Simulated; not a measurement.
# A computed series for ZrS2: response to strain

Consider ZrS2 in the CdI2 type structure (space group P-3m1, No. 164; a = 3.6348 Å, c = 5.7196 Å; layered, stacked along the Cartesian z axis). Axes: x lies along a and z along c of the hexagonal cell.

Strains are applied to the cell and any free atomic positions relax.

Computed with PBE-D3(BJ), PAW, 420 eV (spin-orbit coupling left out).

Notes on the quantities. pressure: mean of the normal stresses, compression positive.

| case | pressure | volume per atom | band gap |
|---|---|---|---|
| base | 0.00 GPa | 21.81 Å³ | 0.66 eV |
| uniaxial strain ε_zz = −2.50 % | 0.67 GPa | 21.27 Å³ | 0.52 eV |
| uniaxial strain ε_zz = −2.00 % | 0.51 GPa | 21.38 Å³ | 0.55 eV |
| uniaxial strain ε_zz = −1.50 % | 0.36 GPa | 21.49 Å³ | (withheld) |
| uniaxial strain ε_zz = −1.00 % | 0.25 GPa | 21.60 Å³ | 0.60 eV |
| uniaxial strain ε_zz = −0.50 % | 0.11 GPa | 21.71 Å³ | 0.63 eV |
| uniaxial strain ε_zz = +0.50 % | (withheld) | 21.92 Å³ | 0.69 eV |
| uniaxial strain ε_zz = +1.00 % | (withheld) | 22.03 Å³ | 0.71 eV |
| uniaxial strain ε_zz = +2.00 % | -0.35 GPa | 22.25 Å³ | 0.77 eV |
| uniaxial strain ε_zz = +2.50 % | -0.41 GPa | 22.36 Å³ | 0.79 eV |

Task: What belongs in the blanks?

Result: 
- uniaxial strain ε_zz = −1.50 %, band gap: 0.57 eV
- uniaxial strain ε_zz = +0.50 %, pressure: -0.10 GPa
- uniaxial strain ε_zz = +1.00 %, pressure: -0.18 GPa

No phonon test of stability was made.
